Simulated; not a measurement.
Start of a relaxation of a bare Re wire along [0001], 13 atoms a period:

```
CELL_PARAMETERS angstrom
     17.00000     0.00000     0.00000
      0.00000    17.00000     0.00000
      0.00000     0.00000     4.48000
ATOMIC_POSITIONS crystal
  Re 0.33706 0.52352 0.00000
  Re 0.33706 0.61759 0.50000
  Re 0.41853 0.38241 0.00000
  Re 0.41853 0.47648 0.50000
  Re 0.41853 0.66463 0.00000
  Re 0.50000 0.33537 0.50000
  Re 0.50000 0.52352 0.00000
  Re 0.50000 0.61759 0.50000
  Re 0.58147 0.38241 0.00000
  Re 0.58147 0.47648 0.50000
  Re 0.58147 0.66463 0.00000
  Re 0.66294 0.52352 0.00000
  Re 0.66294 0.61759 0.50000
```

The numbers are results of PBE (plane waves to 420 eV, PAW), not measurements. Mesh 1×1×14. No spin polarisation, so a magnetic state wasn't tested. Periodic along z alone, with about 11 Å of vacuum beside it. An idealised model, cut from the bulk lattice. Values not marked SOC lack spin–orbit coupling. Fermi–Dirac width 0.05 eV. Atoms and the period are free.

### Question
What does it relax into, and how much energy is released?

### Answer
The free energy falls by 3.477 eV a period.

```
CELL_PARAMETERS angstrom
     17.00000     0.00000     0.00000
      0.00000    17.00000     0.00000
      0.00000     0.00000     4.25662
ATOMIC_POSITIONS crystal
  Re 0.34203 0.52988 0.00000
  Re 0.34312 0.61409 0.50000
  Re 0.42652 0.38353 0.00000
  Re 0.41798 0.47616 0.50000
  Re 0.41550 0.65714 0.00000
  Re 0.50000 0.34238 0.50000
  Re 0.50000 0.52352 0.00000
  Re 0.50000 0.61823 0.50000
  Re 0.57348 0.38353 0.00000
  Re 0.58202 0.47616 0.50000
  Re 0.58450 0.65714 0.00000
  Re 0.65797 0.52988 0.00000
  Re 0.65688 0.61409 0.50000
```
